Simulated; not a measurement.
This concerns the surface energy of the Ge(111) slab with 2 Cl, the mean of its two faces, with the listed reservoirs for the atoms in excess. Reaction: 10 Ge (diamond) + Cl2 (gas) → cell A.

Cell A: a slab of Ge (diamond, Fd-3m) cut along (111), 12 atoms, hexagonal cell of 4.07 Å (14.4 Å²), symmetry P-3m1, 18.4 Å thick under 16 Å of vacuum, in-plane vectors held at the crystal's; planes from bottom to top: Cl | Ge × 10 | Cl; added, foreign or displaced atoms, above the top plane and below the bottom plane: two times Cl bound to 1 Ge at 2.18 Å; spin state with PBE: run without spin, k-point mesh 9×9×1.
```
ClGe5
1.0
    4.07385     0.00000     0.00000
    2.03693     3.52806     0.00000
    0.00000     0.00000    34.53559
Ge Cl
10 2
Direct
  0.00000   0.00000   0.41583
  0.66667   0.66667   0.51203
  0.00000   0.00000   0.70347
  0.33333   0.33333   0.31942
  0.33333   0.33333   0.60838
  0.66667   0.66667   0.29653
  0.00000   0.00000   0.48797
  0.66667   0.66667   0.58417
  0.33333   0.33333   0.39162
  0.33333   0.33333   0.68058
  0.00000   0.00000   0.76655
  0.66667   0.66667   0.23345
```

Reference: Ge (diamond, Fd-3m), 2 atoms in the cell, a perfect crystal on lattice vectors that match the other cells', k-point mesh 9×9×9 on the run's own vectors.

Reference: an isolated Cl2 molecule (singlet) in a box of 11 × 11 × 14 Å.

Plane-wave PAW calculations with the program, its default PAW set, cutoff 420 eV, 500 eV for r2SCAN. The structures are at rest with PBE, within the held lattices; other levels are single points on them. HSE06 runs on coarser k-point meshes, mended by the PBE difference between the two meshes. Neutral cells; Fermi-Dirac smearing of at most 0.05 eV in the solids, energies taken to zero width. The lattices are those relaxed with PBE, so at other levels the solids can be strained, which adds to the spread. A dispersion term (D3(BJ), or D4 for r2SCAN) was computed beside these levels and is taken off wherever the name lacks it. Static lattices, no vibrational contributions. No structure search was made; lower ones may exist. No correction for cell size. The state moves with the level: A is free of partly filled levels with HSE06 but metallic or partly filled with PBE. Cell A has symmetry P-3m1 and got no random move, so less symmetric positions, which may lie lower, weren't tried.

Problem. Estimate the value that HSE06 returns for this input.

Solution. -1.32 J/m², for 10 Ge (diamond) + Cl2 (gas) → cell A.

Problem. What do the other levels give, and how wide is the spread?

Solution. 
```tsv
Level	value (J/m²)	less HSE06
r2SCAN	-1.42	-0.10
```

The levels span 0.10 J/m², from r2SCAN (-1.42) to HSE06 (-1.32).
